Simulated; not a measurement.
Take BaLiF3 in the cubic perovskite structure (space group Pm-3m, No. 221; a = 3.9585 Å; a cell from a computed database, its experimental status unchecked) as the base.

It is then changed as follows: every lattice vector is stretched by 3.67 %, atoms relaxed at fixed cell.

Levels (PAW): PBEsol (420 eV, no spin-orbit coupling); r2SCAN (500 eV, no spin-orbit coupling); HSE06 (420 eV, no spin-orbit coupling).

At the geometry relaxed with PBEsol, these levels gave the following band gaps, in shuffled order: (a) 8.57 eV, (b) 6.44 eV, (c) 7.22 eV.

Question: Match each gap to its level.

Answer: (a) HSE06; (b) PBEsol; (c) r2SCAN.

Single points use the geometry relaxed with PBEsol. The cells carry an imposed strain or load. Stability against distortions was not tested. Many cubic perovskites are stable only at high temperature; tilts and polar distortions were not tested.
